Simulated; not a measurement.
AlP (I-4m2), r2SCAN with spin-orbit coupling, rigid bands: Condition of this run: uniaxial stress along [001] of -4.2 GPa (compression positive) (the target of the relaxation). band gap 1.72 eV, N_c = 1.24e19 cm⁻³ and N_v = 3.14e19 cm⁻³ at 300 K, conductivity masses along x (a = (0.00, 2.70, 2.86) Å; b = (2.70, 0.00, 2.86) Å; c = (2.70, 2.70, 0.00) Å) of 0.401 mₑ (electrons) and 0.453 mₑ (holes). Take k_BT = 0.02585 eV.

What thermal injection velocity √(2k_BT/πm) limits a ballistic channel along the direction named?

8.50e6 cm/s for electrons and 7.99e6 cm/s for holes, a ratio of √(m_h/m_e) = 1.06, for dilute carriers.

Find the intrinsic carrier density and the intrinsic Fermi level.

n_i = √(N_c N_v) exp(−E_g/2k_BT) = 1.97e19 × exp(−33.27) = 7.0e4 cm⁻³. The level lies (k_BT/2) ln(N_v/N_c) = 12 meV from mid-gap (positive towards the conduction band). Each 0.1 eV added to the gap lowers n_i by a factor of 6.9.

A film of it is 2 nm thick, with its normal along the direction named. Estimate the confinement energies in an infinite well.

ħ²π²/(2m t²) = 0.376 eV·nm²/(m/mₑ × t²) gives 234 meV for electrons and 208 meV for holes, so the gap would widen to about 2.16 eV. Finite barriers and nonparabolic bands lower this, and with several valleys or bands the heaviest mass along the normal sets the lowest level, not this average.

Rigid, parabolic bands with the computed gap; masses take one relaxation time for all states. Geometry: cell and atoms relaxed with PBEsol.
